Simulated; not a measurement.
**Co3Mo: response to strain**

Start from Co3Mo (space group P6_3/mmc, No. 194; a = 5.039 Å, c = 4.030 Å; weakly magnetic (sensitive to the mesh)). Axes: x lies along a and z along c of the hexagonal cell.

Strains are applied to the cell and any free atomic positions relax; under biaxial strain the out-of-plane vector relaxes too.

Calculations: PBEsol, no SOC.

Notes on the quantities. pressure: mean of the normal stresses, compression positive; energy relative to the base: free energy F.

```tsv
variant	pressure	magnetic state	volume per atom	energy relative to the base
base	0.0 GPa	weakly magnetic (sensitive to the mesh)	11.08 Å³	0 meV/atom
biaxial strain −3.04 %, plane normal [001], relaxed out of plane	14.1 GPa	weakly magnetic (sensitive to the mesh)	10.62 Å³	–
isotropic strain −3.53 %	40.1 GPa	non-magnetic	9.94 Å³	+128 meV/atom
uniaxial strain ε_yy = +1.46 %	?	ferrimagnetic	11.24 Å³	?
tensor shear ε_xz = +0.49 %	0.0 GPa	weakly magnetic (sensitive to the mesh)	11.08 Å³	+0.4 meV/atom
```

Task: What belongs in the blanks?

Result: 
- uniaxial strain ε_yy = +1.46 %, pressure: -4.0 GPa
- uniaxial strain ε_yy = +1.46 %, energy relative to the base: +3.6 meV/atom

The magnetic state is the one reached from the starting moments; the real material's order can differ, and small cells can't hold many antiferromagnetic ones. Without a gap, meshes like the base's 11×11×12 leave anisotropic stresses uncertain by several tenths of a GPa, and small strain energies with them. Whether these cells are dynamically stable was not tested. Seeded moments were not kept for the base and isotropic strain −3.53 %.
